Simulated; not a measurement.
Structure of amorphous Si₂₄Te₃₆ (periodic cell):

```xyz
60
Lattice="13.2721 -0.1879 -0.0333 -0.1879 10.8244 -0.0057 -0.0333 -0.0057 13.0494" Properties=species:S:1:pos:R:3 pbc="T T T"
Si     0.9951     7.9823     4.9239
Si     6.3786    10.1562    11.9157
Si     9.0475     6.1078     4.0402
Si     3.0018     5.4980     2.9512
Si    12.9586     2.7523     2.5238
Si     5.0711     9.1959     0.6139
Si     1.8935     6.2443     6.2782
Si     3.6329     1.9504     7.8608
Si     8.6039     7.6178    11.3612
Si     9.9172    10.1133     4.2145
Si     0.9810     0.2736    10.1643
Si     3.3932     9.3078     3.7918
Si     2.0449     7.6664     2.8199
Si     8.9765     2.0301    11.3458
Si     2.0324     4.3619     4.8461
Si     9.8018     5.1554     9.3964
Si     4.8953     8.0080     5.0210
Si    11.1971     1.3644     1.9078
Si    12.4270     7.3738     8.5991
Si     2.9941     8.8595    12.5694
Si     6.4005     2.8239    10.5721
Si    10.8937     7.7186     6.8487
Si    10.9695     1.5701    12.5879
Si     5.2308     6.2736     3.4276
Te     8.1022     8.4941     3.4003
Te     4.6455    10.4978     8.0478
Te     3.2289     6.7617    11.2757
Te     3.1825     0.3650    11.4669
Te     9.2296     1.5780     3.5018
Te    11.8911     9.9190     2.6673
Te     6.6386     1.9006    12.9674
Te    10.4443    10.2277     6.6935
Te     8.4330     8.6552     9.0495
Te     0.8460     8.5670     0.7551
Te     3.8944     2.6871     5.4272
Te     7.5269     0.7838     9.4468
Te     1.7262    10.3877     5.3688
Te     9.2055     5.7627     6.8335
Te     6.9587     4.5048     3.9232
Te     1.0899     1.9494     8.2440
Te     8.7067     9.7301    12.9202
Te     2.7957     4.3311     0.6844
Te     6.6021     9.6752     5.8774
Te     4.2096     6.7910     7.1322
Te     8.1353     4.6761    11.4149
Te    10.8752     2.8296     9.2729
Te    12.9531     3.1668     4.9956
Te    12.2818     3.6116    11.7849
Te     9.8213     4.9161     1.8447
Te     1.8518     1.8929     1.8109
Te    12.6687     5.0451     1.4090
Te     0.3932     5.3909     8.1565
Te     6.0606     6.8910     1.1013
Te     5.9149     7.8901    10.3312
Te     4.2224     3.7157     9.6585
Te    11.8718     6.9934     4.6223
Te    11.3333     6.7658    10.8197
Te     1.2102     8.9331     8.9063
Te    11.7907    10.4219    11.2414
Te     5.0921     0.0584     2.4796
```

These are PBE, scalar-relativistic without spin-orbit coupling, PAW (unnamed code default set, large-core Te) (plane waves to 420 eV) values and carry that method's errors.

A CHGNet melt-quench gave the starting glass, which DFT then relaxed. The hot cell started wider than the set density and was brought back towards it in steps. It is the lowest in DFT energy of 4 quenches. It is a model cell: composition and starting density were chosen by hand, and all elements were melted together. No dispersion term was used. A short ab initio anneal came between quench and relaxation. Its density started from a set value of 4.67 and ended at 4.67 g/cm³. The simulated quench (nominally 24 K/ps over its main leg) is rapid and tends to freeze in more defects than a deposited or slowly cooled glass has. One small periodic cell is one sample of the glass; other quenches scatter about these values. The volume was held where the preparation left it and the shape relaxed, at a PBE pressure of 1.5 GPa. Stress components on the final sampling reach 1.5 GPa. On a 2×2×2 Γ-centred mesh force components of up to 0.20 eV/Å stay, since the relaxation ran on one k-point at (1/4, 1/4, 1/4).

Cut-offs for bonds: Si-Si 2.60 Å, Si-Te 3.08 Å, Te-Te 3.31 Å.

Problem. Give the coordination numbers, mean bond lengths and angles.

Solution. 
```yaml
Mean coordination of Si: 4.17 (20 with 4, 4 with 5)
Mean coordination of Te: 2.50 (22 with 2, 11 with 3, 2 with 4, 1 with 5)
Mean Si-Te bond: 2.616 Å (spread 0.130 Å, 70 counted)
Mean Si-Si bond: 2.371 Å (spread 0.027 Å, 15 counted)
Mean Te-Te bond: 3.032 Å (spread 0.118 Å, 10 counted)
Bond angle at Si: mean 108.3°, spread 15.4°
Bond angle at Te: mean 98.5°, spread 26.9°
```
